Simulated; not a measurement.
Consider KF in the rock salt structure (space group Fm-3m, No. 225; a = 5.421 Å). Axes: x, y, z lie along the cube axes.

All numbers come from PBE, without spin-orbit coupling.

Base values:

```
Quantity                               Result
-----------------------------  --------------
Shortest interatomic distance         2.710 Å
Band gap                              5.96 eV
Electron mass                  0.55 mₑ (at Γ)
```

Perturbation: tensile biaxial strain of 4.39 % in the plane normal to [111], as in epitaxy on a mismatched substrate; the out-of-plane cell vector and the atoms relax.

Predict the new shortest interatomic distance, band gap and electron mass.

The shortest interatomic distance increases by 0.047 Å, from 2.710 Å to 2.757 Å; the band gap shrinks by 0.305 eV (5.96 eV → 5.66 eV); the electron mass changes from 0.55 mₑ (at Γ) to 0.56 mₑ (at Γ).

Masses are band curvatures over ±0.01 Å⁻¹ around the edge. Whether these cells are dynamically stable was not tested.
